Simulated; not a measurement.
## Thickness series in MoSe2

Start from MoSe2 in the 2H-MoS2 type structure (space group P6_3/mmc, No. 194; a = 3.2770 Å, c = 12.7310 Å; layered, stacked along the Cartesian z axis).

Free-standing slabs (3 atom(s) a layer) normal to the stacking axis with 15 Å of vacuum; in-plane cell relaxed.

The values are results of PBE-D3(BJ), no spin-orbit coupling, earlier PAW set, not measurements.

Notes on the quantities. excess energy per area of both faces: slab less bulk energy over the cell's area: twice a surface energy.

| variant | excess energy per area of both faces | shortest interatomic distance | thickness between the outermost nuclei |
|---|---|---|---|
| base | – | 4.774 bohr | – |
| 1 layer | 0.56 J/m² | 4.779 bohr | 3.35 Å |
| 2 layers | 0.58 J/m² | 4.776 bohr | 9.73 Å |
| 3 layers | 0.59 J/m² | 4.774 bohr | 16.09 Å |
| 4 layers | 0.59 J/m² | 4.774 bohr | 22.46 Å |

Slab and bulk use different k-meshes, which limits the precision of the excess energy. No phonon test of stability was made.
